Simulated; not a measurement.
# RbHgF3, element substitutions

Consider RbHgF₃ in the cubic perovskite structure (space group Pm-3m, No. 221).

```
RbHgF3
1.0
    4.53412     0.00000     0.00000
    0.00000     4.53412     0.00000
    0.00000     0.00000     4.53412
Rb Hg F
1 1 3
Direct
  0.00000   0.00000   0.00000
  0.50000   0.50000   0.50000
  0.50000   0.00000   0.50000
  0.00000   0.50000   0.50000
  0.50000   0.50000   0.00000
```

Each row replaces one element on all its sites; cell and atoms are relaxed.

Calculations: PBEsol, no SOC.

**Question.** Only one of these keeps a band gap. Which?
(A) Rb → Na
(B) F → I
(C) Rb → H

**Answer.** A, Rb → Na. Computed: F → I: zero; Rb → Na: 0.22 eV; Rb → H: zero

The magnetic state is the one reached from the starting moments; the real material's order can differ, and small cells can't hold many antiferromagnetic ones. Spin-orbit coupling, missing from the scalar runs, can matter with Hg. No phonon test of stability was made. As relaxed here, RbHgI3, NaHgF3 and HgHF3 are hypothetical phases, not in the database extracts checked. Spin-polarised in the final run: HgHF3; the other runs are not. Many cubic perovskites are stable only at high temperature; tilts and polar distortions were not tested. A zero or small gap of RbHgI3 and NaHgF3 can be the functional's error rather than a property of the material.
